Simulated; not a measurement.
Base system: a 12-atom supercell of ZrB$_{2}$ (space group P6/mmm, No. 191; a = 3.168 Å, c = 3.550 Å) at its relaxed geometry.

All numbers come from r2SCAN, no spin-orbit coupling.

One neutral defect a cell, atoms relaxed at fixed cell.

One change was made to it. Results:

```csv
quantity,base,after
pressure,0.0 GPa,40.2 GPa
largest displacement of a host atom from its site in the perfect cell,–,0.22 Å
```

Q: Which change produced these results?
A) Hg on a B site (arrangement B)
B) Al on a Zr site (arrangement B)
C) Sr on a Zr site

A: A, Hg on a B site (arrangement B). For comparison, the pressure in the other runs: Sr on a Zr site gives 19.0 GPa; Al on a Zr site (arrangement B) gives -8.9 GPa.

In so small a cell the defect repeats every few ångströms: this is an ordered compound, not a dilute defect. The final runs are not spin-polarised.
